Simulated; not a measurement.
Starting structure for a constructed model of the (110) surface of bcc Nb, a pseudomorphic layer of V in the host's stacking (bottom of the slab: a bare face, its two planes held).

```xyz
7
Lattice="2.8673 0.0000 0.0000 -0.9558 2.7033 0.0000 0.0000 0.0000 31.0000" Properties=species:S:1:pos:R:3 pbc="T T T"
Nb     0.9558     1.3517     8.2255
Nb     0.0000     0.0000    10.5667
Nb     0.9558     1.3517    12.9078
Nb     0.0000     0.0000    15.2490
Nb     0.9558     1.3517    17.5902
Nb     0.0000     0.0000    19.9313
V      0.9558     1.3517    22.7745
```

Computed with PBE (plane waves to 420 eV, PAW).

Slab: 7 atoms, 14.5 Å thick at the start; k 14x14x1, smearing 0.1 eV, dipole-corrected; 2 atoms held, the rest relaxed; held to the start's symmetry, so lower structures may exist; spin-polarised, no spin-orbit, no U. Held atoms (counted from 1): 1, 2.

Q: Which atoms move most when this structure relaxes, how far, and what energy is gained?

A: the energy falls by 0.91 eV. The run ends with a moment of 1.2 μB a cell. It is one candidate, not shown to be the stable structure of the face. Moves over a fifth of the largest (Å, atoms counted from 1):

| atom | Δx | Δy | Δz |
|---|---|---|---|
| V7 | 0.00 | 0.00 | -0.85 |

Path of the relaxation:

```
step  E − E_final (eV)  largest force component (eV/Å)
----  ----------------  ------------------------------
1                0.912                           1.373
2                0.487                           1.336
3                0.164                           0.914
4                0.036                           0.227
5                0.002                           0.065
6                0.000                           0.009
```
